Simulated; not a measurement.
The starting structures come from a database of crystals and need not be the phases stable at ambient conditions.

```
CELL_PARAMETERS angstrom
      3.38795     0.00000     0.00000
      0.00000     6.58922     0.00000
      0.00000     0.00000     5.63274
ATOMIC_POSITIONS crystal
  Zr 0.75000 0.89158 0.75154
  Zr 0.25000 0.10842 0.24846
  Zr 0.25000 0.39158 0.74846
  Zr 0.75000 0.60842 0.25154
  O  0.25000 0.65924 0.97802
  O  0.75000 0.34076 0.02198
  O  0.75000 0.15924 0.52198
  O  0.25000 0.84076 0.47802
  O  0.25000 0.07650 0.86074
  O  0.75000 0.92350 0.13926
  O  0.75000 0.57650 0.63926
  O  0.25000 0.42350 0.36074
```

Space group of this cell: Pnma. The cell is taken as given; by r2SCAN its mean pressure is -9.0 GPa.

Computed with r2SCAN (plane waves, PAW).

The current runs along the normal of the first two printed vectors; no spin-orbit coupling. Scaled by the factor s: both lengths across the current (ions clamped). Meshes 10×6×6 and 10×6 across the current in all rows.

| s | mean pressure (GPa) | slowest mid-gap decay constant κ (1/Å) |
|---|---|---|
| 0.98 | 1.7 | 0.467 |
| 1.00 | -9.0 | 0.451 |
| 1.02 | -17.7 | ? |

**Question.** Take the slope of the slowest mid-gap decay constant κ against ln s from the two given rows, extrapolate to s = 1.02, and say what the run there gives.

**Answer.** Slope = (0.467 − 0.451) / ln 0.98 = -0.792 1/Å. The line gives 0.451 + (-0.792) × ln 1.02 = 0.435 1/Å. The run gives 0.437 1/Å, 0.002 1/Å over the line, 11 % of the predicted step.
